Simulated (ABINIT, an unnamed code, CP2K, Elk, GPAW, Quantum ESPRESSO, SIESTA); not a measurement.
# Code comparison for Cl (P1, 4 atoms in the cell)

Self-consistent single point.

```
CELL_PARAMETERS angstrom
      2.24000    -3.12000     0.00000
      2.24000     3.12000     0.00000
      0.00000     0.00000     8.26000
ATOMIC_POSITIONS crystal
  Cl 0.88260 0.88360 0.89136
  Cl 0.61927 0.62147 0.40179
  Cl 0.37489 0.37869 0.60781
  Cl 0.12325 0.11624 0.09904
```

Shared settings, as the unnamed code writes them: kpoints.mp_grid.grid = 5 5 2; scf.occupations.method = fermi_dirac; scf.occupations.width = 0.01 eV. Potentials and cutoffs stand in the table.

| code | model | pressure (GPa) | largest force (eV/Å) | gap on the mesh (eV) | cutoff |
|---|---|---|---|---|---|
| ABINIT | LDA (PW92), norm-conserving pseudopotentials (PseudoDojo nc-sr-04 LDA standard) | -2.53 | 0.235 | 2.241 | 28 Ha |
| SIESTA | LDA PW92, numerical atomic orbitals TZP, PseudoDojo LDA standard norm-conserving potentials (rewritten from UPF to PSML) | -5.57 | 0.625 | 2.307 | grid 400 Ry |
| Elk | LDA (PW92), all-electron FP-LAPW, Elk's shipped species files, default APW+lo basis | – | – | 2.242 | rgkmax 7 |
| CP2K | LDA (Pade form), GPW, DZVP-MOLOPT-SR-GTH basis, GTH-PADE potentials (GTH_POTENTIALS) | -2.45 | 0.161 | 2.170 | grid 400 Ry |
| GPAW | LDA (Perdew-Wang 92), GPAW PAW datasets LDA (gpaw-data 1.0.1) | -2.45 | 0.152 | 2.252 | 600 eV |
| Quantum ESPRESSO | LDA (PZ), GBRV 1.5 ultrasoft (LDA) pseudopotentials | -2.44 | 0.202 | 2.274 | 40 Ry |
| unnamed code | LDA (PW92), default PAW files made with PBE | -2.44 | 0.218 | 2.256 | default |

Size of the force on each atom (eV/Å): Sizes of forces hide their directions.

| code | Cl1 | Cl2 | Cl3 | Cl4 |
|---|---|---|---|---|
| ABINIT | 0.182 | 0.233 | 0.235 | 0.170 |
| SIESTA | 0.625 | 0.549 | 0.567 | 0.617 |
| CP2K | 0.104 | 0.157 | 0.161 | 0.093 |
| GPAW | 0.098 | 0.152 | 0.151 | 0.088 |
| Quantum ESPRESSO | 0.148 | 0.200 | 0.202 | 0.136 |
| unnamed code | 0.164 | 0.216 | 0.218 | 0.152 |

A dash marks a value that a program does not give, or that is left out as unsure.

Gaps are read on the mesh.

The spread over the programs that give each value: pressure within 3.13 GPa; largest force within 0.473 eV/Å; gap on the mesh within 0.137 eV.

SIESTA and CP2K use small atom-centred bases, whose incompleteness enters pressures, forces and empty levels differently from a plane-wave cutoff. Elk treats all electrons, but the usual bases taken here (sphere radii, linearisation, local orbitals, empty states) were not tested for convergence, so the values are no reference for the others. The unnamed code's pressure is given at a fixed set of plane waves, as the other plane-wave codes print theirs. The same LDA comes in different parametrisations, which differ slightly. In the pressure, SIESTA (by 3.12) lies more than 1 GPa from the median of the plane-wave programs. In the force vectors, SIESTA (by 0.769) lies more than 0.08 eV/Å from the median of the plane-wave programs.

The starting cell has typed, rounded lattice constants, without a prior relaxation at this level. Its atoms were displaced at random from the sites of space group no. 64.

Keys are those of the unnamed code.
